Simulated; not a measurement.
Input:

```xyz
16
Lattice="4.1739 0.0000 0.0000 0.0000 5.9969 0.0000 0.0000 0.0000 11.9943" Properties=species:S:1:pos:R:3 pbc="T T T"
Rb     2.0870     0.0000     2.9982
Rb     2.0870     0.0000     8.9961
Rb     2.0870     2.9984     0.0000
Rb     2.0870     2.9984     5.9971
Mn     0.0000     0.0000     0.0000
Mn     0.0000     0.0000     5.9971
F      2.0870     0.0000     0.0000
F      2.0870     0.0000     5.9971
F      0.0000     1.3135     4.6837
F      0.0000     1.3135    10.6808
F      0.0000     4.6834     1.3134
F      0.0000     4.6834     7.3106
F      0.0000     4.6834     4.6837
F      0.0000     4.6834    10.6808
F      0.0000     1.3135     1.3134
F      0.0000     1.3135     7.3106
```

Spin-polarised, with starting moments of sign Rb0 Rb0 Rb0 Rb0 Mn+ Mn− F0 F0 F0 F0 F0 F0 F0 F0 F0 F0.

All numbers come from PBEsol (plane waves to 420 eV, PAW, scalar-relativistic without spin-orbit coupling). Γ-centred 11×8×4 mesh, Fermi–Dirac width 0.05 eV.

Estimate the gap character (in this cell's own zone, which can be folded).

Direct at S.

Predict the band gap.

0.23 eV.

The magnetic state is the one reached from the starting moments; the real material's order can differ, and small cells can't hold many antiferromagnetic ones. Whether these cells are dynamically stable was not tested. No Hubbard U is applied. Where the two band edges lie in opposite spin channels, the gap is a spin-flip gap. The cell was made from Rb$_{2}$MnF$_{5}$ (space group P4/mmm, No. 123; ferromagnetic; a cell from a computed database, its experimental status unchecked) by this change: ↑↓ start, q = (0, 1/2, 0), 16 atoms. A zero or small gap of Rb2MnF5 can be the functional's error rather than a property of the material.

The program is a first-principles code.
